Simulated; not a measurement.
**Si interstitial in TiSi2 (Fddd)**

The numbers are results of PBE, PAW (plane waves to 420 eV), not measurements. Details: 48-site cell; 4×5×4 shifted k-points; start: void with 4Si nearest; no Hubbard U; not converged in cell size; the relaxation kept the symmetry of the starting site; relaxed from one start, so a lower configuration may exist; flagged in the runs: a host that isn't quite at rest in this cell.

Neighbours after relaxation, in Å: of the Si atom: Si 2.19, Si 2.19, Si 2.25, Si 2.25.

Formation energies E_f are those of the neutral cell. Chemical conditions: Si-rich (Δμ(Si) = 0.00 eV; only phases computed here count, gases as isolated molecules at 0 K); Ti-rich (Δμ(Si) = -0.13 eV, bounded by TiSi (Pnma); only phases computed here count, gases as isolated molecules at 0 K). Reference phases: Si: silicon.

The name describes the start; the neighbours show where the added atom ended.

```json
[
 {"charge": "0", "moment (μB)": "not spin-polarised", "largest move off a lattice site (Å)": "0.52", "E_f, Si-rich (eV)": "2.70", "E_f, Ti-rich (eV)": "2.83"}
]
```

Flagged in the runs: a host that isn't quite at rest in this cell.
